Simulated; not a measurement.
## Si: thickness series

Start from Si in the diamond structure (space group Fd-3m, No. 227; a = 5.444 Å). Axes: x, y, z lie along the cube axes.

Free-standing slabs (2 atom(s) a layer) normal to [110] with 15 Å of vacuum; in-plane cell held at bulk. The atoms were relaxed from their bulk positions without spin polarisation and kept the starting symmetry, so the surface chains stay flat: buckling and reconstruction are left out.

The values are results of r2SCAN (PAW, scalar-relativistic without spin-orbit coupling), not measurements.

Candidates:
(a) 3 layers
(b) 4 layers
(c) 7 layers
(d) 1 layer

For the base:

```
Quantity                         Value
-----------------------------  -------
Shortest interatomic distance  2.357 Å
```

### Question
Order them by shortest interatomic distance, lowest first.

### Answer
(d) 1 layer (2.237 Å), (c) 7 layers (2.257 Å), (b) 4 layers (2.266 Å), (a) 3 layers (2.297 Å)

Whether these cells are dynamically stable was not tested.
